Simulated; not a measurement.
Output of an unnamed-code run (abridged):

```
WARN basis.ecutwfc = 420 eV, the default
WARN dft: RAYON_NUM_THREADS=1 ignored (pool sized by the plan → 1); use --threads N
Pseudopotentials: kind: paw
Pseudopotential: B, paw, valence charge 3
Pseudopotential: P, paw, valence charge 5
Pseudopotential: O, paw, valence charge 6
Crystal: 6 atoms, lattice volume = 59.208 Å³
Basis set: ecut = 420 eV, 1155 PW (Γ), exchange–correlation on 60×60×60 points (8 copies of the dense FFT grid, shifted against one another)
Bands: 22, of which v1, the nominal top of the filled ones, is band 16 counted from 1 (15 counted from 0)
Symmetry: 4 space group operations
Space group: I-4 (ITA 82), of the structure as read, at distance tolerance 3.9e-5 Å
k-points: 36 of 216 (time reversal used)
PAW frozen core: B, regenerated for the run's functional, and the local potential with it
PAW frozen core: P, regenerated for the run's functional, and the local potential with it
PAW frozen core: O, regenerated for the run's functional, and the local potential with it
Initial density: superposition of atomic densities (chi_scale 0.1, normalization cell, long waves kept (reshape's long-wave potential 0.01 eV rms))
Initial wavefunctions: pseudopotential atomic-orbital guess
Eigensolver: davidson
Functional: x = pbesol(κ = 0.804, μ = 0.12345679012345678), c = pbesol(β = 0.046)
SCF iter   1: F=—  HF=-3142.401330 eV  |F-HF|=—  |Δ(HF+E_count)|=         —  Δρ=1.36e-1  dr2=8.58e0  ethr=3.10e-3  ⟨swp⟩=5.6  Hψ=4011  notcnv=0  defer=125
all-band conjugate gradients solve this SCF's bands
preconditioner: auto → none
SCF iter   2: F=—  HF=-3140.124590 eV  |F-HF|=—  |Δ(HF+E_count)|=    2.28e0  Δρ=5.82e-2  dr2=8.35e-1  ethr=3.10e-3  ⟨swp⟩=4.5  Hψ=2245  notcnv=0  defer=133
SCF iter   3: F=—  HF=-3139.920130 eV  |F-HF|=—  |Δ(HF+E_count)|=   2.04e-1  Δρ=2.12e-2  dr2=1.03e-1  ethr=2.61e-3  ⟨swp⟩=2.2  Hψ=1285  notcnv=0  defer=120
SCF iter   4: F=—  HF=-3139.928630 eV  |F-HF|=—  |Δ(HF+E_count)|=   8.50e-3  Δρ=3.61e-3  dr2=4.58e-3  ethr=3.21e-4  ⟨swp⟩=2.9  Hψ=1227  notcnv=0  defer=144
SCF iter   5: F=—  HF=-3139.928861 eV  |F-HF|=—  |Δ(HF+E_count)|=   2.31e-4  Δρ=5.49e-4  dr2=1.36e-4  ethr=1.43e-5  ⟨swp⟩=3.4  Hψ=1492  notcnv=0  defer=144
SCF iter   6: F=—  HF=-3139.928884 eV  |F-HF|=—  |Δ(HF+E_count)|=   2.31e-5  Δρ=1.42e-4  dr2=3.67e-6  ethr=4.25e-7  ⟨swp⟩=2.1  Hψ=1212  notcnv=0  defer=144
SCF iter   7: F=—  HF=-3139.928902 eV  |F-HF|=—  |Δ(HF+E_count)|=   1.80e-5  Δρ=2.43e-5  dr2=1.18e-7  ethr=1.15e-8  ⟨swp⟩=2.3  Hψ=1381  notcnv=0  defer=140
SCF iter   8: F=-3139.928902 eV  HF=-3139.928902 eV  |F-HF|=2.08e-9  |Δ(HF+E_count)|=   1.31e-7  Δρ=2.59e-6  dr2=1.20e-9  ethr=3.13e-10  ⟨swp⟩=15.6  Hψ=5359  notcnv=0
SCF 1 converged in 8 iterations: F = -3139.928902 eV  dr2 = 1.20e-9
SCF converged after 8 iterations
Free energy (F): -3139.928902 eV
Harris-Foulkes:  -3139.928902 eV  (|F-HF|=2.08e-9)
Internal energy: -3139.928902 eV  (E = F + TS)
E sigma→0 (E₀):  -3139.928902 eV
Fermi energy:    3.408824 eV
--- Per-component energies (eV) ---
  E_band       = -130.949868
  E_kinetic    = 820.858515
  E_local      = -1943.127636  (includes V_loc(G=0)·N_el)
  E_nonlocal   = 251.506564
  E_hartree    = 698.925008
  E_xc         = -391.378012
  E_vxc        = -467.283414  (∫ρ·V_xc dr)
  E_paw        = -1251.686904  (= ΣΔE_a)
  E_vpaw       = -190.756793  (= ΣTr[D̂ρ^β])
  E_aug_tail   = 0.003255  (compensation charges beyond the density's cutoff)
  E_ewald      = -1325.231651
  E_core_change = 0.201959  (= ΣΔE_core)
  E_smearing   = -0.000000  (= −TS)
  E_closure    = 0.000000  (closes the sum)
  Σ components = -3139.928902   (vs F -3139.928902, Δ=0.00e0)
--- Forces (eV/Å), atoms counted from 1 ---
  atom   1  B     -0.00000000     0.00000000     0.00000000
  atom   2  P     -0.00000000     0.00000000     0.00000000
  atom   3  O      0.87802123     1.16382411     0.61924373
  atom   4  O      1.16382411    -0.87802123    -0.61924373
  atom   5  O     -0.87802123    -1.16382411     0.61924373
  atom   6  O     -1.16382411     0.87802123    -0.61924373
  max |Σ_I F_I| component: 2.22e-16 eV/Å
--- Stress (GPa, compression-positive) ---
       19.081386      -0.000003       0.000000
        0.000003      19.081386       0.000000
        0.000000       0.000000      18.119559
  P = ⅓ Tr σ = 18.7608 GPa (187.608 kbar)
  The stress holds the Pulay correction. Without it, at fixed plane waves, as pw.x and ABINIT print it: P = 18.2621 GPa
--- Band table (eV; the first three rows and the last of 36) ---
  k-point 0: bands = ["-18.1720", "-14.5307", "-14.5307", "-14.3100", "-7.6211", "-3.9502", "-3.9502", "-3.2910", "-0.1055", "0.8927", "1.8018", "2.1214", "2.1214", "2.2727", "3.1877", "3.1877", "11.4065", "12.1758", "14.7787", "14.7787", "16.4544", "17.8249"]…
  k-point 1: bands = ["-17.9969", "-14.8496", "-14.5668", "-14.3642", "-7.2683", "-4.2203", "-3.6980", "-3.0118", "-0.2790", "1.0746", "1.5519", "1.8384", "2.0383", "2.2653", "3.1774", "3.2472", "12.1108", "12.5974", "14.4797", "14.7037", "16.1380", "17.2092"]…
  k-point 2: bands = ["-17.5222", "-15.5683", "-14.6299", "-14.4904", "-6.4247", "-4.7392", "-3.1148", "-2.6313", "-0.5136", "0.6677", "1.1441", "1.3026", "2.0233", "2.7702", "3.1351", "3.3540", "13.2534", "13.4510", "14.0525", "14.9858", "15.8327", "16.8151"]…
  k-point 35: bands = ["-17.1346", "-16.0690", "-14.6579", "-14.6579", "-5.0102", "-4.8031", "-2.8784", "-2.8784", "0.0935", "0.5369", "0.9224", "0.9224", "1.1807", "1.3659", "3.4088", "3.4088", "13.4623", "13.4623", "13.8475", "14.2049", "17.0621", "17.8534"]…
```

The structure:

```xyz
6
Lattice="-2.1300 2.1300 3.2626 2.1300 -2.1300 3.2626 2.1300 2.1300 -3.2626" Properties=species:S:1:pos:R:3 pbc="T T T"
B      2.1300     0.0000     1.6313
P      0.0000     0.0000     0.0000
O      1.0997     0.5907     0.8266
O      0.5907     3.1603    -0.8266
O      1.0303     1.5393     4.0892
O      1.5393    -1.0303     2.4360
```

Question: What input produced this log?

Answer: Other spellings and defaults could give the same log, and not every line can be read from it. The input that was run (DFT, PBEsol, plane waves, PAW files made with PBE):

Unnamed-code input:
```yaml
crystal:
  lattice:
    - [-2.130002, 2.130002, 3.262593]
    - [2.130002, -2.130002, 3.262593]
    - [2.130002, 2.130002, -3.262593]
  atoms:
    - { symbol: B, position: [0.250000, 0.750000, 0.500000] }
    - { symbol: P, position: [0.000000, 0.000000, 0.000000] }
    - { symbol: O, position: [0.265340, 0.384820, 0.396800] }
    - { symbol: O, position: [0.615180, 0.011980, 0.880520] }
    - { symbol: O, position: [0.988020, 0.868540, 0.603200] }
    - { symbol: O, position: [0.131460, 0.734660, 0.119480] }
kpoints:
  mp_grid: { grid: [6, 6, 6] }
hamiltonian:
  xc: pbesol
  pseudopotentials: { paw: { folder: ./paw }, kind: paw }
scf:
  occupations: { method: fixed }
output:
  forces: true
  eigenvalues: true
  stress: true
```

The starting cell comes from a database of computed structures (which also holds hypothetical and non-ambient phases and stackings), without a prior relaxation at this level. Its lattice was rescaled by a random factor within 2.5 % of one. With a pressure of about 19 GPa the cell is away from its equilibrium volume at this level. Forces in this geometry exceed 1 eV/Å. The unnamed code's pressure includes its estimate of the finite-basis (Pulay) stress.

The unnamed code is a quantum-chemistry and plane-wave program.
